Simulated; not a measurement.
Consider a 16-atom cell of (Ga,In)P started in the zinc blende structure, site fractions Ga 0.500, In 0.500, short-range order 0.00 in the first shell of the mixed sites (0 is random, a negative value favours unlike neighbours), space group R3m at the end, an ordered arrangement that its symmetry holds. Its start:

```
CELL_PARAMETERS angstrom
      0.01305     5.69666     5.69666
      5.69666     0.01305     5.69666
      5.69666     5.69666     0.01305
ATOMIC_POSITIONS crystal
  Ga 0.99766 0.99766 0.99766
  In 0.00286 0.00286 0.50286
  In 0.00286 0.50286 0.00286
  Ga 0.99766 0.49766 0.49766
  In 0.50286 0.00286 0.00286
  Ga 0.49766 0.99766 0.49766
  Ga 0.49766 0.49766 0.99766
  In 0.50286 0.50286 0.50286
  P  0.11810 0.11810 0.11810
  P  0.13138 0.13138 0.63138
  P  0.13138 0.63138 0.13138
  P  0.11810 0.61810 0.61810
  P  0.63138 0.13138 0.13138
  P  0.61810 0.11810 0.61810
  P  0.61810 0.61810 0.11810
  P  0.63138 0.63138 0.63138
```

The mixing enthalpy is taken against the end members in the zinc blende type, relaxed in the same cell and mesh.

Methods: PBE (plane waves to 420 eV, PAW); HSE06 (plane waves to 420 eV, PAW). Geometries and values that name no level are of the first. No spin–orbit coupling; PBE gaps are too small against experiment. Its k-point mesh 4×4×4, Fermi–Dirac width 0.01 eV. HSE06 ran on meshes of its own (3×3×3); its edges and gaps are taken over the mesh and over extra points off it, mostly where PBE has its edges.

```tsv
end member	weight	volume per atom (Å³)	PBE gap (eV)
GaP	0.500	20.88	1.57
InP	0.500	26.46	0.44
```

Q: Predict the alloy's volume, bond lengths, mixing enthalpy and gap.

A: 
```
Property                                                                                                Value
----------------------------------------------------------  -------------------------------------------------
volume per atom                                                                                      23.60 Å³
Ga–P bonds                                                       2.434 Å on average, from 2.380 to 2.452 (16)
In–P bonds                                                       2.537 Å on average, from 2.523 to 2.580 (16)
mixing enthalpy per site of the mixed sublattice                                                       73 meV
departure of the mean lattice parameter from Vegard's line  under 0.15 %, inside the noise of the relaxations
PBE gap over the mesh and listed points off it                                                        0.55 eV
HSE06 gap (3×3×3 mesh)                                                                                1.33 eV
```
